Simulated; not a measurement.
Relaxation of the outer planes of the (110) surface of TaP in its 1x1 cell (cut with top plane P + Ta, bottom plane P + Ta), outermost plane spacing 1.18 Å in the ideal cut.

Method: PBE (plane waves to 420 eV, PAW).

Set-up: 20 atoms, P10Ta10, 10.6 Å thick at the start; mesh 9x7x1; 0.1 eV smearing; dipole correction on; all atoms relaxed; start symmetry kept, larger cells not searched; no spin, no spin-orbit, no U.

```csv
plane,atoms,bulk spacing to the next (Å),relaxed spacing (Å),change (%),rumpling (Å)
1,P + Ta,1.180,?,?,?
2,P + Ta,1.180,1.237,4.8,0.24 (P outermost)
```

Question: What belongs in the gaps?

Answer: 
- 1, relaxed spacing (Å): 1.079
- 1, change (%): -8.5
- 1, rumpling (Å): 0.36 (P outermost)
